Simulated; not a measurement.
For Sn (I4/mmm, No. 139, 1 atoms in the cell; start mp-623511; another form than the element's usual one), PBEsol (PAW) gives:

| Item | Result |
|---|---|
| bulk modulus | 55.5 GPa |
| cohesive energy | 3.55 eV/atom |

Q: What does r²SCAN (PAW) give for the same quantities?

A: 
- bulk modulus: 51.6 GPa (decreases by 7.0 %)
- cohesive energy: 3.02 eV/atom (falls by 0.53 eV/atom)

Changes are worked out from the printed values.

Unless a cell is named, each level is at its own relaxed cell (PBEsol 26.44, r²SCAN 27.26 Å³/atom).

Levels without +SOC leave out spin–orbit coupling, which shifts energies and cells of such heavy elements.

Caveats: the bulk modulus is −V dP/dV from two relaxed cells at ±2 % in volume (PBEsol, r²SCAN); the one-atom cell leaves out distortions that need a larger cell, so it can be a saddle point above a distorted one (PBEsol, r²SCAN); the relaxed cell is very slightly orthorhombic, Immm (r²SCAN). The program's density-functional and Hartree–Fock values are scalar-relativistic unless marked +SOC, with PAW data made under PBE.

A start named mp-… is a Materials Project structure, which need not be a measured phase.
